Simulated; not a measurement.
A 33-atom cell of C interstitial in fcc Pt, charge 0, off equilibrium (a step of a relaxation). Calculation: PBE, PAW (plane waves to 420 eV). 6×6×6 shifted k-points, no spin polarisation. The relaxation began from host sites. No random moves were made, so the site's symmetry is held. Other starts of this defect can end lower.

```
33
Lattice="7.940 0.000 0.000 0.000 7.940 0.000 0.000 0.000 7.940" Properties=species:S:1:pos:R:3 pbc="T T T"
Pt     0.000     0.000     0.000
Pt     0.000     1.985     1.985
Pt     1.985     0.000     1.985
Pt     1.985     1.985     0.000
Pt     0.000     0.000     3.970
Pt     0.000     1.985     5.955
Pt     1.985     0.000     5.955
Pt     1.985     1.985     3.970
Pt     0.000     3.970     0.000
Pt     0.000     5.955     1.985
Pt     1.985     3.970     1.985
Pt     1.985     5.955     0.000
Pt     0.000     3.970     3.970
Pt     0.000     5.955     5.955
Pt     1.985     3.970     5.955
Pt     1.985     5.955     3.970
Pt     3.970     0.000     0.000
Pt     3.970     1.985     1.985
Pt     5.955     0.000     1.985
Pt     5.955     1.985     0.000
Pt     3.970     0.000     3.970
Pt     3.970     1.985     5.955
Pt     5.955     0.000     5.955
Pt     5.955     1.985     3.970
Pt     3.970     3.970     0.000
Pt     3.970     5.955     1.985
Pt     5.955     3.970     1.985
Pt     5.955     5.955     0.000
Pt     3.970     3.970     3.970
Pt     3.970     5.955     5.955
Pt     5.955     3.970     5.955
Pt     5.955     5.955     3.970
C      0.000     0.000     1.985
```

**Question.** Which atoms (counted from 1) feel the largest forces, and how much energy is released by the end of this relaxation?

**Answer.** 
```
atom     Fx     Fy     Fz  size (eV/Å)
----  -----  -----  -----  -----------
Pt1    0.00   0.00  -2.21         2.21
Pt2    0.00   2.21   0.00         2.21
Pt3    2.21   0.00   0.00         2.21
Pt5    0.00   0.00   2.21         2.21
Pt10   0.00  -2.21   0.00         2.21
Pt19  -2.21   0.00   0.00         2.21
```
Relaxation lowers the energy by 0.53 eV.
